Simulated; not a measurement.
# CaTiO3/KNbO3 cubic perovskite (001) superlattice Ca5K3Nb4Ti4O24 on SrTiO3, with like interfaces (CaTiO3 and KNbO3 held in this type, which need not be the stable form; untilted and non-polar, as the cell's symmetry holds it, where a distortion can lie lower)…

A (001) superlattice of 4 unit cells of CaTiO3 and 4 of KNbO3 (both in the cubic perovskite type), in-plane lattice that of SrTiO3; the first cation plane of KNbO3 is replaced by that of CaTiO3, so both interfaces are alike; the cell holds Ca5O24Ti4Nb4K3 (CaTiO3 and KNbO3 held in this type, which need not be the stable form; untilted and non-polar, as the cell's symmetry holds it, where a distortion can lie lower).

Calculation: PBE (plane waves to 420 eV, PAW). Spin–orbit coupling is left out; the runs are not spin-polarised. Its k-point mesh 9×9×1, Fermi–Dirac width 0.05 eV.

- period = 31.72 Å
- in-plane lattice vector = 3.936 Å
- strain of bulk CaTiO3 held on this lattice, in plane and along the normal = +1.40 %, then -0.79 %
- strain of bulk KNbO3 held on this lattice, in plane and along the normal = -2.23 %, then +0.92 %
- PBE gap of the superlattice by band count = none: the swapped plane puts Ca²⁺ in place of K⁺, which leaves one electron too many per cell for filled bands, so that the cell is metallic by doping and this says nothing of the gaps of the two materials
- band offsets = not given, since the middle of a layer isn't like its bulk (the averaged potential bends, or planes rumple or pair)

```
CELL_PARAMETERS angstrom
      3.93647     0.00000     0.00000
      0.00000     3.93647     0.00000
      0.00000     0.00000    31.71876
ATOMIC_POSITIONS crystal
  Ca 0.00000 0.00000 0.00264
  O  0.50000 0.50000 0.99895
  Ti 0.50000 0.50000 0.05956
  O  0.50000 0.00000 0.05935
  O  0.00000 0.50000 0.05935
  Ca 0.00000 0.00000 0.12201
  O  0.50000 0.50000 0.12050
  Ti 0.50000 0.50000 0.18126
  O  0.50000 0.00000 0.18117
  O  0.00000 0.50000 0.18117
  Ca 0.00000 0.00000 0.24206
  O  0.50000 0.50000 0.24206
  Ti 0.50000 0.50000 0.30286
  O  0.50000 0.00000 0.30295
  O  0.00000 0.50000 0.30295
  Ca 0.00000 0.00000 0.36211
  O  0.50000 0.50000 0.36362
  Ti 0.50000 0.50000 0.42456
  O  0.50000 0.00000 0.42477
  O  0.00000 0.50000 0.42477
  Ca 0.00000 0.00000 0.48148
  O  0.50000 0.50000 0.48517
  Nb 0.50000 0.50000 0.55009
  O  0.50000 0.00000 0.54417
  O  0.00000 0.50000 0.54417
  K  0.00000 0.00000 0.61398
  O  0.50000 0.50000 0.61101
  Nb 0.50000 0.50000 0.67884
  O  0.50000 0.00000 0.67704
  O  0.00000 0.50000 0.67704
  K  0.00000 0.00000 0.74206
  O  0.50000 0.50000 0.74206
  Nb 0.50000 0.50000 0.80528
  O  0.50000 0.00000 0.80709
  O  0.00000 0.50000 0.80709
  K  0.00000 0.00000 0.87014
  O  0.50000 0.50000 0.87311
  Nb 0.50000 0.50000 0.93403
  O  0.50000 0.00000 0.93995
  O  0.00000 0.50000 0.93995
```
